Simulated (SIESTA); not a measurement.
# Input and output of a self-consistent single point for TiO₂ (P1, 6 atoms in the cell) (SIESTA)

Computed with LDA PW92, numerical atomic orbitals DZP, PseudoDojo LDA standard norm-conserving potentials (rewritten from UPF to PSML) run with SIESTA.

The input file:

```
# files in the folder: Ti.psml O.psml (PseudoDojo LDA standard)
SystemName  TiO2
SystemLabel TiO2

NumberOfAtoms                6
NumberOfSpecies              2
%block ChemicalSpeciesLabel
  1 22 Ti
  2 8 O
%endblock ChemicalSpeciesLabel
LatticeConstant              5.501450 Ang
%block LatticeVectors
    -0.343776641    0.343776641    0.873862345
     0.343776641   -0.343776641    0.873862345
     0.343776641    0.343776641   -0.873862345
%endblock LatticeVectors
AtomicCoordinatesFormat      Bohr
%block AtomicCoordinatesAndAtomicSpecies
    -0.221676254    0.002676913    0.057098453  1
     0.006258043    3.500111687    4.591814929  1
     0.202684112    3.699053839    8.235195928  2
     0.034967843   -0.043395293    3.817610775  2
     0.030900651    0.142737706   14.293746117  2
    -0.053141543    3.420762131    0.801604143  2
%endblock AtomicCoordinatesAndAtomicSpecies

XC.functional                LDA
XC.authors                   PW92
PAO.BasisSize                DZP
PAO.EnergyShift              0.005 Ry
MeshCutoff                   350 Ry
%block kgrid.MonkhorstPack
    5   0   0  0.0
    0   5   0  0.0
    0   0   6  0.0
%endblock kgrid.MonkhorstPack
OccupationFunction           FD
ElectronicTemperature        10 K

MaxSCFIterations             150
SCF.Mixer.Method             Broyden
SCF.Mixer.Weight             0.25
SCF.Mixer.History            6
SCF.DM.Tolerance             1.0E-04
Diag.ParallelOverK           true
WriteForces                  true
Charge.Mulliken              end
```

The program printed (abridged):

```
reinit: Reading from file input.fdf

reinit: System Name: TiO2
reinit: System Label: TiO2

coor:   Atomic-coordinates input format  =     Cartesian coordinates
coor:                                            (in Bohr units)

siesta: Atomic coordinates (Bohr) and species
siesta:     -0.22168   0.00268   0.05710  1        1
siesta:      0.00626   3.50011   4.59181  1        2
siesta:      0.20268   3.69905   8.23520  2        3
siesta:      0.03497  -0.04340   3.81761  2        4
siesta:      0.03090   0.14274  14.29375  2        5
siesta:     -0.05314   3.42076   0.80160  2        6

siesta: System type = bulk

initatomlists: Number of atoms, orbitals, and projectors:      6    90    88

siesta: ******************** Simulation parameters ****************************
redata: Spin configuration                          = none
redata: Time-Reversal Symmetry                      = T
redata: Number of Atomic Species                    =        2
redata: Mesh Cutoff                                 =   350.0000 Ry
redata: Net charge of the system                    =     0.0000 |e|
redata: Min. number of SCF Iter                     =        0
redata: Max. number of SCF Iter                     =      150
redata: SCF convergence failure will abort job
redata: SCF mix quantity                            = Hamiltonian
redata: Mix DM or H after convergence               =   F
redata: Recompute H after scf cycle                 =   F
redata: Mix DM in first SCF step                    =   T
redata: No kicks to SCF
redata: DM Mixing Weight for Kicks                  =     0.5000
redata: Require Harris convergence for SCF          =   F
redata: Harris energy tolerance for SCF             =     0.000100 eV
redata: Require DM convergence for SCF              =   T
redata: DM tolerance for SCF                        =     0.000100
redata: Require EDM convergence for SCF             =   F
   [... lines left out ...]
diag: Parallel distribution                         =     1 x     1
diag: Used triangular part                          = Lower
diag: Absolute tolerance                            =  0.100E-15
diag: Orthogonalization factor                      =  0.100E-05
diag: Memory factor                                 =  1.0000

superc: Internal auxiliary supercell:     7 x     5 x     7  =     245
superc: Number of atoms, orbitals, and projectors:   1470  22050  21560

                        Single-point calculation

superc: Internal auxiliary supercell:     7 x     5 x     7  =     245
superc: Number of atoms, orbitals, and projectors:   1470  22050  21560

outcell: Unit cell vectors (Ang):
       -1.891270    1.891270    4.807510
        1.891270   -1.891270    4.807510
        1.891270    1.891270   -4.807510

outcell: Cell vector modules (Ang)   :    5.501450    5.501450    5.501450
outcell: Cell angles (23,13,12) (deg):    139.7857    139.7857     58.1788
outcell: Cell volume (Ang**3)        :     68.7840
new_DM -- step:     1
Initializing Density Matrix...

Attempting to read DM from file... Failed...
DM filled with atomic data:

InitMesh: MESH = 54 x 54 x 48 = 139968
InitMesh: Mesh cutoff (required, used) =   350.000   362.606 Ry

stepf: Fermi-Dirac step function
        iscf     Eharris(eV)        E_KS(eV)     FreeEng(eV)     dDmax    Ef(eV) dHmax(eV)
   scf:    1    -4958.907134    -5013.268690    -5013.268690  1.814795-10.231461 13.229592
   scf:    2    -5041.847321    -5033.763196    -5033.763196  0.209525 -7.756606  2.295931
   scf:    3    -5033.924602    -5034.034908    -5034.034908  0.071966 -6.435438  0.546495
   scf:    4    -5034.005159    -5034.059039    -5034.059039  0.020239 -6.360854  0.518890
   scf:    5    -5034.046452    -5034.073488    -5034.073488  0.029540 -6.541363  0.289027
   scf:    6    -5034.082818    -5034.078658    -5034.078658  0.002809 -6.521896  0.185344
   scf:    7    -5034.082388    -5034.081660    -5034.081660  0.004554 -6.473563  0.006460
   scf:    8    -5034.081667    -5034.081664    -5034.081664  0.000494 -6.471802  0.002174
   scf:    9    -5034.081665    -5034.081665    -5034.081665  0.000194 -6.471250  0.001311
   scf:   10    -5034.081665    -5034.081665    -5034.081665  0.000111 -6.471011  0.000700
   scf:   11    -5034.081665    -5034.081665    -5034.081665  0.000060 -6.470873  0.000401
SCF Convergence by DM+H criterion
max |DM_out - DM_in|         :     0.0000602702
max |H_out - H_in|      (eV) :     0.0004006905
SCF cycle converged after 11 iterations

Using DM_out to compute the final energy and forces

siesta: E_KS(eV) =            -5034.0817

siesta: E_KS - E_eggbox =     -5034.0817

siesta: Atomic forces (eV/Ang):
     1    1.931002   -0.240391    0.053258
     2    0.035460    0.012954   -0.846937
     3   -2.654978   -0.468517    0.351949
     4   -0.054205   -0.060049   -0.362607
     5    0.408339   -0.439321    0.775703
     6    0.326597    1.200954    0.030355
   Tot   -0.007785    0.005631    0.001721
   Max    2.654978
   Res    0.899066    sqrt( Sum f_i^2 / 3N )
   Max    2.654978    constrained

Stress tensor Voigt[x,y,z,yz,xz,xy] (kbar):      -25.46       42.24       40.65        5.74       -9.89       -2.66
(Free)E + p*V (eV/cell)    -5034.9035
Target enthalpy (eV/cell)    -5034.0817

siesta: Program's energy decomposition (eV):
siesta: Ebs     =     -1208.123729
siesta: Eions   =      7393.612508
siesta: Ena     =      1050.180249
siesta: Ekin    =      2466.831282
siesta: Enl     =      -265.959405
siesta: Eso     =         0.000000
siesta: Edftu   =         0.000000
siesta: DEna    =        22.686282
siesta: DUscf   =         2.967713
siesta: DUext   =         0.000000
siesta: Ex      =      -826.407195
siesta: Ec      =       -90.768083
siesta: Exc     =      -917.175277
siesta: Eharris =     -5034.081665
siesta: Etot    =     -5034.081665
siesta: FreeEng =     -5034.081665

siesta: Atomic forces (eV/Ang):
siesta:      1    1.931002   -0.240391    0.053258
siesta:      2    0.035460    0.012954   -0.846937
siesta:      3   -2.654978   -0.468517    0.351949
siesta:      4   -0.054205   -0.060049   -0.362607
siesta:      5    0.408339   -0.439321    0.775703
siesta:      6    0.326597    1.200954    0.030355
siesta: ----------------------------------------
siesta:    Tot   -0.007785    0.005631    0.001721

siesta: Stress tensor (static) (eV/Ang**3):
siesta:    -0.015888   -0.001661   -0.006173
siesta:    -0.001661    0.026361    0.003585
siesta:    -0.006174    0.003585    0.025371

   [... lines left out ...]
siesta: Cell volume =         68.783973 Ang**3
   [... lines left out ...]
siesta:         -19.14286925        -60.67389971  kBar

mulliken: Atomic and Orbital Populations:

Species: Ti
Atom  Qatom  Qorb
               3s      4s      4s      3py     3pz     3px     4py     4pz
               4px     3dxy    3dyz    3dz2    3dxz    3dx2-y2 3dxy    3dyz
               3dz2    3dxz    3dx2-y2
   1 10.755   1.938   0.215   0.113   1.969   1.950   1.968   0.201   0.187
              0.205   0.332   0.275   0.363   0.303   0.359   0.042   0.027

              0.115   0.048   0.145
   2 10.736   1.929   0.254   0.097   1.964   1.951   1.968   0.219   0.180
              0.214   0.361   0.278   0.332   0.286   0.332   0.014   0.027

              0.143   0.025   0.162

Species: O
Atom  Qatom  Qorb
               2s      2s      2py     2pz     2px     2py     2pz     2px
               3Pdxy   3Pdyz   3Pdz2   3Pdxz   3Pdx2-y2
   3  6.593   1.893  -0.062   1.725   1.690   1.547  -0.113  -0.096  -0.021
              0.007   0.004   0.005   0.010   0.003
   4  6.641   1.901  -0.070   1.654   1.739   1.750  -0.098  -0.138  -0.124
   [... 5 lines left out ...]

mulliken: Qtot =       48.000

Mulliken Atomic Populations:
Atom #   charge [q] valence [e]  Species
     1     1.245202   10.754798  Ti
     2     1.263599   10.736401  Ti
     3    -0.593076    6.593076  O
     4    -0.641391    6.641391  O
     5    -0.629912    6.629912  O
     6    -0.644422    6.644422  O
 Total    -0.000000
```

The run converged in 11 iterations.

The starting cell comes from a database of computed structures (which also holds hypothetical and non-ambient phases and stackings), without a prior relaxation at this level. Its atoms were displaced at random from the sites of space group no. 141. Values carry the incompleteness of an atom-centred basis. Forces in this geometry exceed 1 eV/Å.

Cost on one core of a shared machine: roughly 60 s.
